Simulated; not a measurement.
Results of PBE (plane waves, PAW) for zinc-blende BeS.

A relaxed, unreconstructed slab of the (110) face has 16 atoms, two equal faces of 16.812 Å² each and an energy of -7974.4240 eV. A bulk cell of 4 atoms with the same orientation and in-plane k mesh has -1993.9318 eV. Energies are extrapolated to zero smearing.

Settings: plane-wave cutoff 500 eV, 6×8×1 k mesh (along the axes of the cell as run), gaussian smearing 0.02 eV, scalar-relativistic PAW data made under PBE.

Worked out: γ = (E_slab − N E_bulk per atom)/2A = [-7974.4240 − 16 × (-1993.9318/4)]/(2 × 16.812) = 0.0388 eV/Å². With 16.022 J/m² per eV/Å² this is 0.62 J/m², or 0.65 eV per surface cell and face.
